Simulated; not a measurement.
## Zn: stress against strain

Zn (hcp, P6_3/mmc, 14.136 Å³/atom at rest, c along z) under a strain ε along c (axis z), the other axes held. PBEsol in a plane-wave DFT program (PAW, default set), 420 eV, 25×25×13 Γ-centred mesh, Fermi-Dirac smearing 0.10 eV; ions are relaxed within the symmetry of each cell. Stress is positive for a compressed cell.

Here s stands for strain and y for stress zz.

| strain (%) | stress zz (GPa) |
|---|---|
| -3.00 | ? |
| -1.50 | 1.61 |
| -1.00 | 1.06 |
| -0.50 | 0.52 |
| 0.00 | 0.00 |
| 0.50 | -0.49 |
| 1.00 | -0.94 |
| 1.50 | -1.34 |

Taking a straight line for y over the 7 complete rows: Means: s 0, y 0.060. About the means, the sum of products is -6.9300 and the sum of squares of s is 7.0000; the slope is their ratio. Least squares gives y = 0.060 - 0.9900·s. Residuals (row less fit): 0.065, 0.010, -0.035, -0.060, -0.055, -0.010, 0.085; standard error 0.062 (degrees of freedom: 5). The slope gives the elastic constant C33 = 99 ± 2 GPa.

Question: Estimate the missing y (s = -3.00); what did the run itself give?

Answer: y = 0.060 - 0.9900 × (-3.0) = 3.030 GPa. The calculation gives 3.28 GPa, 0.250 GPa above the prediction (5.4 % of the range of y in the table). The row lies outside the fitted rows, so this is an extrapolation. From the scatter of the fitted rows alone, a prediction at this place has a standard error of 0.097 GPa, so the miss is 2.6 times that.

One order more doesn't follow all runs of the series either: the slope changes along it. In a metal these values are sensitive to mesh and smearing; energies are taken to zero smearing, stresses follow the free energy. Rows are the converged runs of the series near zero and its far end; series whose fitted rows scatter by over a few per cent of the range, as at a crossing or softening among them, aren't shown in this form. Most that stay on the fit to the last digits aren't either.
